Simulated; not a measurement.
MgO (Fm-3m), PBEsol, rigid bands: Condition of this run: hydrostatic pressure -2 GPa (the target of the relaxation). band gap 4.50 eV, N_c = 5.22e18 cm⁻³ and N_v = 2.97e20 cm⁻³ at 300 K, conductivity masses of 0.346 mₑ (electrons) and 2.32 mₑ (holes). Take T = 300 K, with k_BT unrounded.

**Question.** What thermal injection velocity √(2k_BT/πm) limits a ballistic channel?

**Answer.** 9.15e6 cm/s for electrons and 3.53e6 cm/s for holes, a ratio of √(m_h/m_e) = 2.59, for dilute carriers.

**Question.** A film of it is 3 nm thick. Estimate the confinement energies in an infinite well.

**Answer.** ħ²π²/(2m t²) = 0.376 eV·nm²/(m/mₑ × t²) gives 121 meV for electrons and 18.0 meV for holes, so the gap would widen to about 4.64 eV. Finite barriers and nonparabolic bands lower this, and with several valleys or bands the heaviest mass along the normal sets the lowest level, not this average.

**Question.** Find the intrinsic carrier density and the intrinsic Fermi level.

**Answer.** n_i = √(N_c N_v) exp(−E_g/2k_BT) = 3.94e19 × exp(−87.03) = 6.3e-19 cm⁻³. The level lies (k_BT/2) ln(N_v/N_c) = 52 meV from mid-gap (positive towards the conduction band). Each 0.1 eV added to the gap lowers n_i by a factor of 6.9.

Rigid, parabolic bands with the computed gap; masses take one relaxation time for all states. Spin-orbit coupling is left out.
